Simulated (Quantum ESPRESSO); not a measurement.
A self-consistent single point of a (001) slab of Hf (cut from a parent of space group no. 194; 4 atoms in the cell) with Quantum ESPRESSO.

Method: LDA (PW92), PseudoDojo standard norm-conserving (LDA) pseudopotentials (plane waves; Quantum ESPRESSO 7.5).

```yaml
crystal:
  lattice:
    - [3.18216, 0.00000, 0.00000]
    - [-1.59108, 2.75583, 0.00000]
    - [0.00000, 0.00000, 21.67890]
  atoms:
    - { symbol: Hf, position: [0.01039, 0.00362, 0.67718] }
    - { symbol: Hf, position: [0.99325, 0.00067, 0.44133] }
    - { symbol: Hf, position: [0.33704, 0.67054, 0.32311] }
    - { symbol: Hf, position: [0.65932, 0.32517, 0.55838] }
```

Reference input (self-consistent single point, DFT, LDA (PW92), plane waves, PseudoDojo standard norm-conserving (LDA) pseudopotentials): ecutwfc = 60 Ry; occupations = smearing; smearing = gauss; degauss = 0.0036749 Ry; mixing_mode = local-TF; potentials = {Hf: Hf.upf}; K_POINTS = automatic 7 7 1 0 0 0; conv_thr = 1e-10 Ry; mixing_beta = 0.3. This run's input differs from it in these lines:

```diff
@@ -14,3 +14,3 @@
     occupations = 'smearing'
-    smearing = 'gauss'
+    smearing = 'fd'
     degauss = 0.0036749
```

The program printed (abridged):

```
     Self-consistent Calculation

     iteration #  1     ecut=    60.00 Ry     beta= 0.30

     total energy              =    -451.40992055 Ry
     estimated scf accuracy    <       3.17316411 Ry

     iteration #  2     ecut=    60.00 Ry     beta= 0.30

     total energy              =    -451.33727138 Ry
     estimated scf accuracy    <       1.18489658 Ry

     iteration #  3     ecut=    60.00 Ry     beta= 0.30

     total energy              =    -451.37785573 Ry
     estimated scf accuracy    <       0.15800622 Ry

   [... 18 blocks of this kind left out ...]

     iteration # 22     ecut=    60.00 Ry     beta= 0.30

     total energy              =    -451.37790762 Ry
     estimated scf accuracy    <          1.8E-10 Ry

     iteration # 23     ecut=    60.00 Ry     beta= 0.30
     End of self-consistent calculation

     the Fermi energy is     4.3876 ev

!    total energy              =    -451.37790762 Ry
     estimated scf accuracy    <          4.9E-11 Ry
     smearing contrib. (-TS)   =      -0.00497241 Ry
     internal energy E=F+TS    =    -451.37293520 Ry

     convergence has been achieved in  23 iterations

     Forces acting on atoms (cartesian axes, Ry/au):

     atom    1 type  1   force =    -0.00161688   -0.00113970   -0.04462872
     atom    2 type  1   force =     0.00174098   -0.00004541   -0.02932230
     atom    3 type  1   force =    -0.00119009   -0.00040603    0.04033248
     atom    4 type  1   force =     0.00106599    0.00159114    0.03361853

     Total force =     0.074971     Total SCF correction =     0.000020

          total   stress  (Ry/bohr**3)                   (kbar)     P=      -55.29
  -0.00037722   0.00000406  -0.00000370          -55.49        0.60       -0.54
   0.00000406  -0.00038731  -0.00000110            0.60      -56.98       -0.16
  -0.00000370  -0.00000110  -0.00036293           -0.54       -0.16      -53.39

   JOB DONE.
```

The run converged in 23 iterations. Against the reference run the free energy falls by 7.2 meV/atom and the largest force goes from 1.171 to 1.149 eV/Å.

The starting cell was generated: these elements placed on a structure prototype, without a prior relaxation; it need not be a known phase or ordering of this composition. The slab is cut from that crystal, and its faces are unrelaxed. Its atoms were displaced at random. Forces in this geometry exceed 1 eV/Å.

Cost on one core of a shared machine: roughly 9 min.
